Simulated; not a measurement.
fcc Yb was calculated with r²SCAN-D4 (PAW).

Run with plane-wave cutoff 560 eV, 18×18×18 k mesh, Fermi–Dirac smearing 0.05 eV, no spin polarisation, scalar-relativistic PAW data made under PBE.

The cell is scaled about its equilibrium volume:

| V (Å³/atom) | P (GPa) | smallest gap on the k mesh (eV) |
|---|---|---|
| 32.649 | 1.41 | 0.012 |
| 33.343 | 0.90 | 0.032 |
| 34.038 | 0.43 | 0.027 |
| 34.733 | 0.00 | 0.022 |
| 35.427 | -0.40 | 0.017 |
| 36.122 | -0.76 | 0.013 |
| 36.817 | -1.10 | 0.000 |

The gaps are read at the mesh points only and are smaller than the smearing width. Bands can cross between these points, so neither the gaps nor their trend show that fcc Yb is a semiconductor here; at ambient pressure it is a metal. Spin–orbit coupling, which also changes the bands on this scale, is not included.
